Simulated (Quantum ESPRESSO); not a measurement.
A self-consistent single point of CuSi4P3 (R3m, 8 atoms in the cell) with Quantum ESPRESSO.

Computed with PBEsol, PSlibrary PAW (PBE) pseudopotentials (plane waves; Quantum ESPRESSO).

The change in words: lattice scaled by 0.985; ecutwfc: 50 Ry → 30 Ry; ecutrho: 300 Ry → 180 Ry. Reference geometry:
```xyz
8
Lattice="1.9358 -1.1176 11.5543 0.0000 2.2353 11.5543 -1.9358 -1.1176 11.5543" Properties=species:S:1:pos:R:3 pbc="T T T"
Si     0.0000     0.0000    26.0174
Si     0.0000     0.0000    17.2628
Si     0.0000     0.0000     8.6742
Si     0.0000     0.0000     2.1891
Cu     0.0000     0.0000    34.4724
P      0.0000     0.0000    28.2992
P      0.0000     0.0000    19.5235
P      0.0000     0.0000    10.8801
```

Reference input (self-consistent single point, DFT, PBEsol, plane waves, PSlibrary PAW (PBE) pseudopotentials): ecutwfc = 50 Ry; ecutrho = 300 Ry; occupations = smearing; smearing = cold; degauss = 0.0036749 Ry; input_dft = pbesol; K_POINTS = automatic 5 5 5 0 0 0; conv_thr = 1e-10 Ry; mixing_beta = 0.3. This run's input differs from it in these lines:

```diff
@@ -11,8 +11,8 @@
   ibrav = 5
-  celldm(1) = 22.2393519143
-  celldm(4) = 0.945887484956
+  celldm(1) = 21.9057616000
+  celldm(4) = 0.945887488380
   nat = 8
   ntyp = 3
-  ecutwfc = 50
-  ecutrho = 300
+  ecutwfc = 30
+  ecutrho = 180
   occupations = 'smearing'
```

Log, with long lists cut:

```
     Self-consistent Calculation

     iteration #  1     ecut=    30.00 Ry     beta= 0.30

---- Real-time Memory Report at c_bands before calling an iterative solver
           227 MiB given to the printing process from OS
           124 MiB allocation reported by mallinfo(arena+hblkhd)
------------------

     total energy              =    -556.01653232 Ry
     estimated scf accuracy    <       0.66824556 Ry

     iteration #  2     ecut=    30.00 Ry     beta= 0.30

---- Real-time Memory Report at c_bands before calling an iterative solver
           270 MiB given to the printing process from OS
   [... lines left out ...]

---- Real-time Memory Report at c_bands before calling an iterative solver
           275 MiB given to the printing process from OS
           162 MiB allocation reported by mallinfo(arena+hblkhd)
------------------
     c_bands:  1 eigenvalues not converged

     total energy              =    -556.22950824 Ry
     estimated scf accuracy    <          8.6E-10 Ry

     iteration # 17     ecut=    30.00 Ry     beta= 0.30

---- Real-time Memory Report at c_bands before calling an iterative solver
           275 MiB given to the printing process from OS
           162 MiB allocation reported by mallinfo(arena+hblkhd)
------------------
     End of self-consistent calculation

     the Fermi energy is     7.6190 ev

!    total energy              =    -556.22950824 Ry
     estimated scf accuracy    <          8.7E-11 Ry
     smearing contrib. (-TS)   =      -0.00010198 Ry
     internal energy E=F+TS    =    -556.22940626 Ry

      -> PAW hartree energy AE =     133.72389864 Ry
      -> PAW hartree energy PS =    -132.89981942 Ry
      -> PAW xc energy AE      =    -425.43809972 Ry
      -> PAW xc energy PS      =      75.81155434 Ry
      -> total E_H with PAW    =      69.42598402 Ry
      -> total E_XC with PAW   =    -431.13847129 Ry

     convergence has been achieved in  17 iterations

     Forces acting on atoms (cartesian axes, Ry/au):

     atom    1 type  1   force =     0.00000000    0.00000000   -0.01150887
   [... lines left out ...]

     Total force =     0.036995     Total SCF correction =     0.000028

          total   stress  (Ry/bohr**3)                   (kbar)     P=        1.66
  -0.00004116  -0.00000000   0.00000000           -6.05       -0.00        0.00
   0.00000000  -0.00004116  -0.00000000            0.00       -6.05       -0.00
   0.00000000  -0.00000000   0.00011609            0.00       -0.00       17.08

   JOB DONE.
```

The run converged in 17 iterations. Against the reference run the free energy rises by 28.6 meV/atom, the pressure goes from -2.20 to 0.17 GPa and the largest force goes from 0.510 to 0.635 eV/Å. Cell and cutoffs changed together, so these differences mix the compression with the basis-set error of the lower cutoffs, and none of them is the effect of compression alone.

The starting cell comes from a database of computed structures (which also holds hypothetical and non-ambient phases and stackings), without a prior relaxation at this level. For this run, on top of that: lattice scaled by 0.985. Spin polarisation is off. The run gives no clean gap (levels at the Fermi energy touch, overlap or are partly filled at this smearing), which alone does not show that the compound is a metal.

Cost on one core of a shared machine: roughly 8 min.
